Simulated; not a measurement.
A structure of Sr(Zr,Sn)O3 alloy cell Sn3Sr4ZrO12 (perovskite start) off equilibrium:

```xyz
20
Lattice="4.1298 4.1030 0.0133 -4.1398 4.1130 0.0034 0.0099 0.0167 8.2034" Properties=species:S:1:pos:R:3 pbc="T T T"
Sr    -0.0160    -0.0652     0.0220
Sr     0.0222     0.0658     4.1010
Sr    -0.0413     4.1357     0.0410
Sr     0.0390     4.0807     4.0853
Sn     2.0685     2.0488     2.0648
Sn     2.0730     2.0587     6.1671
Sn    -2.0664     2.0544     2.0584
Zr    -2.0619     2.0643     6.1612
O      1.8516     2.4458     0.0230
O      2.2787     1.6481     4.1076
O     -1.8496     1.7076     0.0319
O     -2.2829     2.3994     4.0864
O     -2.1915     4.1108     1.6673
O     -2.0001     4.1339     6.5362
O      2.1930     4.0988     2.4612
O      2.0057     4.0957     5.7978
O      0.0015     2.1785     2.3368
O      0.0190     1.9872     5.9117
O     -0.0042     6.0223     1.7990
O     -0.0135     6.2443     6.4275
```

The numbers are results of PBE (plane waves to 420 eV, PAW), not measurements. Spin–orbit coupling is left out. Its k-point mesh 4×4×3, Fermi–Dirac width 0.01 eV.

Problem. What forces act on the atoms (eV/Å, in the order given), and what is the pressure?

Solution. 
```tsv
atom	Fx	Fy	Fz
Sr1	0.024	-0.013	-0.037
Sr2	-0.020	0.009	0.021
Sr3	-0.020	-0.020	-0.013
Sr4	0.020	0.001	0.017
Sn5	-0.006	-0.005	0.008
Sn6	-0.007	0.000	-0.011
Sn7	0.009	-0.006	0.019
Zr8	0.006	-0.003	-0.005
O9	-0.090	0.055	0.065
O10	0.106	-0.042	-0.071
O11	0.058	0.015	-0.227
O12	-0.071	-0.012	0.223
O13	-0.030	0.001	-0.045
O14	-0.024	-0.221	-0.042
O15	0.025	-0.005	0.052
O16	0.019	0.223	0.050
O17	0.021	0.032	0.027
O18	-0.208	0.020	0.038
O19	-0.020	-0.009	-0.030
O20	0.208	-0.020	-0.040
```

Pressure: -0.92 GPa.
